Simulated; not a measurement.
An unnamed-code run: TlBr with a change (tensor shear ε_xy = +2.00 %); DFT with PBEsol, PAW potentials and a 420 eV plane-wave cutoff in the unnamed code, without spin-orbit coupling.

Input:

Unnamed-code input:
```yaml
crystal:
  lattice:
    - [3.9145347775, 0.0782906955, 0]
    - [0.0782906955, 3.9145347775, 0]
    - [0, 0, 3.9145347775]
  atoms:
    - { symbol: Tl, position: [0, 0, 0] }
    - { symbol: Br, position: [0.5, 0.5, 0.5] }
basis: { ecutwfc: 420, ecutrho_ratio: 4, xc_grid: 2, fft_grid_basis: typed }
kpoints: { mp_grid: { grid: [9, 9, 9] } }
hamiltonian:
  xc: pbesol
  dispersion: none
  pseudopotentials: { kind: paw }
scf: { occupations: { method: fermi_dirac, width: 0.05 }, convergence: { dr2_threshold: 0.0000000002 } }
relax: { f_tol: 0.005, max_steps: 50 }
output: { forces: true, stress: true }
checkpoint: { write: state.ck, write_every: 1000 }
```

Output:

```
Relaxation: its limit of steps is 50 (relax.max_steps)
WARN dft: RAYON_NUM_THREADS=1 ignored (pool sized by the plan → 1); use --threads N
Pseudopotentials: kind: paw
Pseudopotential: Tl, paw, valence charge 13
Pseudopotential: Br, paw, valence charge 7
Functional definition: PBEsol
Crystal: 2 atoms, lattice volume = 59.961 Å³
Basis set: ecut = 420 eV, 1193 PW (Γ), exchange–correlation on 54×54×54 points (8 copies of the dense FFT grid, shifted against one another)
Bands: 14, of which v1, the nominal top of the filled ones, is band 10 counted from 1 (9 counted from 0)
Symmetry: 8 space group operations
Space group: Cmmm (ITA 65), of the structure as read, at distance tolerance 3.9e-5 Å
k-points: 125 of 729
PAW frozen core: Tl, regenerated for the run's functional, and the local potential with it
PAW frozen core: Br, regenerated for the run's functional, and the local potential with it
Initial density: superposition of atomic densities (neutral atoms: chi_scale 0, normalization atom), corrected by the library's trained network
Initial wavefunctions: pseudopotential atomic-orbital guess
Eigensolver: davidson
Functional: x = pbesol(κ = 0.804, μ = 0.12345679012345678), c = pbesol(β = 0.046)
SCF iter   1: F=—  HF=-14033.698624 eV  |F-HF|=—  |Δ(HF+E_count)|=         —  Δρ=2.75e-3  dr2=7.98e-3  ethr=1.77e-3  ⟨swp⟩=6.3  Hψ=9962  notcnv=0
all-band conjugate gradients solve this SCF's bands
preconditioner: auto → none
SCF iter   2: F=—  HF=-14033.694747 eV  |F-HF|=—  |Δ(HF+E_count)|=   3.88e-3  Δρ=9.13e-4  dr2=3.40e-4  ethr=3.99e-5  ⟨swp⟩=2.0  Hψ=4086  notcnv=0
SCF iter   3: F=—  HF=-14033.694761 eV  |F-HF|=—  |Δ(HF+E_count)|=   1.36e-5  Δρ=4.16e-4  dr2=7.45e-5  ethr=1.70e-6  ⟨swp⟩=2.5  Hψ=2907  notcnv=0
SCF iter   4: F=—  HF=-14033.694779 eV  |F-HF|=—  |Δ(HF+E_count)|=   1.87e-5  Δρ=1.03e-4  dr2=5.54e-6  ethr=3.72e-7  ⟨swp⟩=2.4  Hψ=2620  notcnv=0
SCF iter   5: F=—  HF=-14033.694781 eV  |F-HF|=—  |Δ(HF+E_count)|=   1.43e-6  Δρ=1.04e-5  dr2=3.75e-8  ethr=2.77e-8  ⟨swp⟩=2.3  Hψ=2878  notcnv=0
SCF iter   6: F=—  HF=-14033.694779 eV  |F-HF|=—  |Δ(HF+E_count)|=   1.28e-6  Δρ=2.85e-6  dr2=3.03e-9  ethr=1.87e-10  ⟨swp⟩=2.1  Hψ=3012  notcnv=0
SCF iter   7: F=-14033.694779 eV  HF=-14033.694779 eV  |F-HF|=1.15e-10  |Δ(HF+E_count)|=   1.08e-9  Δρ=6.94e-7  dr2=1.84e-10  ethr=1.00e-12  ⟨swp⟩=4.0  Hψ=7701  notcnv=0
SCF 1 converged in 7 iterations: F = -14033.694779 eV  dr2 = 1.84e-10
relax step   1: F+E_penalty+E_count = -14033.69477943 eV  Δ(F+E_penalty+E_count) = +0.000e0 eV  max|allowed force component| = 1.874e-30 eV/Å  Δτ_max = 0.0000 Å  (7 SCF iters, accepted)
the relaxation is at rest under the 8 symmetry operations that the run kept from its start: a minimum is not shown …
SCF converged after 7 iterations
Free energy (F): -14033.694779 eV
Harris-Foulkes:  -14033.694779 eV  (|F-HF|=1.15e-10)
Internal energy: -14033.694779 eV  (E = F + TS)
E sigma→0 (E₀):  -14033.694779 eV
Fermi energy:    6.563096 eV
--- Per-component energies (eV) ---
  E_band       = -33.313438
  E_kinetic    = 464.821258
  E_local      = -1187.710365  (includes V_loc(G=0)·N_el)
  E_nonlocal   = 390.425270
  E_hartree    = 413.580345
  E_xc         = -490.681845
  E_vxc        = -246.208908  (∫ρ·V_xc dr)
  E_paw        = -12218.175425  (= ΣΔE_a)
  E_vpaw       = -281.801644  (= ΣTr[D̂ρ^β])
  E_aug_tail   = 0.000033  (compensation charges beyond the density's cutoff)
  E_ewald      = -1406.084587
  E_core_change = 0.130535  (= ΣΔE_core)
  E_smearing   = -0.000000  (= −TS)
  E_closure    = 0.000000  (closes the sum)
  Σ components = -14033.694779   (vs F -14033.694779, Δ=0.00e0)
  [band-id]    e_kinetic+e_local+e_nonlocal+2·e_hartree+e_vxc+e_vpaw+e_augmentation_tail = -33.313665   (vs E_band -33.313438, Δ=-2.28e-4)
--- Forces (eV/Å), atoms counted from 1 ---
  atom   1  Tl    -0.00000000     0.00000000     0.00000000
  atom   2  Br     0.00000000     0.00000000    -0.00000000
  max |Σ_I F_I| component: 9.86e-31 eV/Å
--- Stress (GPa, compression-positive) ---
        0.051718      -0.412912       0.000000
       -0.412912       0.051718      -0.000000
        0.000000      -0.000000       0.076004
  P = ⅓ Tr σ = 0.0598 GPa (0.598 kbar)
  The stress holds the Pulay correction. Without it, at fixed plane waves, as pw.x and ABINIT print it: P = 0.0337 GPa
  The stress includes an estimate of the error left by incomplete SCF convergence (largest component 0.0001 GPa).
--- Band table ---
  band table: none
--- Relaxed structure (1 steps of the walk, 1 accepted, 0 SCFs on fresh bases) ---
  F+E_penalty+E_count = -14033.69477943 eV   max|allowed force component| = 1.874e-30 eV/Å
  atoms:
    - { symbol: Tl, position: [0.0, 0.0, 0.0] }
    - { symbol: Br, position: [0.5, 0.5, 0.5] }
```

With Tl present, leaving out spin-orbit coupling can change the band edges. The cells carry an imposed strain or load. Whether these cells are dynamically stable was not tested. The cell was made from TlBr in the CsCl type structure (space group Pm-3m, No. 221) by this change: tensor shear ε_xy = +2.00 %.
